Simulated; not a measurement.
## A computed series for Ag: response to strain

Start from Ag in the fcc (Cu type) structure (space group Fm-3m, No. 225; a = 4.1489 Å; relaxed with 0.1 eV smearing). Axes: x, y, z lie along the cube axes.

Strains are applied to the cell and any free atomic positions relax; under biaxial strain the out-of-plane vector relaxes too; under stress the whole cell relaxes.

Calculations: DFT with PBE, PAW potentials and a 420 eV plane-wave cutoff, spin-orbit coupling left out, earlier PAW set.

Notes on the quantities. pressure: mean of the normal stresses, compression positive; energy relative to the base: free energy F.

| change | volume per atom | pressure | space group | energy relative to the base |
|---|---|---|---|---|
| base | 17.85 Å³ | 0.0 GPa | Fm-3m (No. 225) | 0 meV/atom |
| biaxial strain +1.43 %, plane normal [001], relaxed out of plane | [?] | [?] | I4/mmm (No. 139) | +1.5 meV/atom |
| biaxial strain +4.88 %, plane normal [001], relaxed out of plane | 18.16 Å³ | -1.2 GPa | I4/mmm (No. 139) | +13 meV/atom |
| isotropic strain −0.55 % | 17.56 Å³ | 1.6 GPa | Fm-3m (No. 225) | +1.4 meV/atom |
| uniaxial strain ε_xx = −1.43 % | 17.60 Å³ | 1.4 GPa | I4/mmm (No. 139) | +1.3 meV/atom |
| uniaxial strain ε_xx = +3.05 % | 18.40 Å³ | [?] | I4/mmm (No. 139) | +5.3 meV/atom |
| uniaxial strain ε_yy = −0.41 % | 17.78 Å³ | 0.4 GPa | I4/mmm (No. 139) | +0.1 meV/atom |
| uniaxial strain ε_zz = −1.55 % | 17.58 Å³ | 1.5 GPa | I4/mmm (No. 139) | +1.5 meV/atom |
| uniaxial stress, 2 GPa tension along x | 18.01 Å³ | – | I4/mmm (No. 139) | +4.4 meV/atom |
| uniaxial stress, 3 GPa tension along x | 18.10 Å³ | – | I4/mmm (No. 139) | +9.2 meV/atom |

What belongs in the blanks?


- biaxial strain +1.43 %, plane normal [001], relaxed out of plane, volume per atom: 17.98 Å³
- biaxial strain +1.43 %, plane normal [001], relaxed out of plane, pressure: -0.6 GPa
- uniaxial strain ε_xx = +3.05 %, pressure: -2.5 GPa

Stability under load was not tested beyond the relaxation.
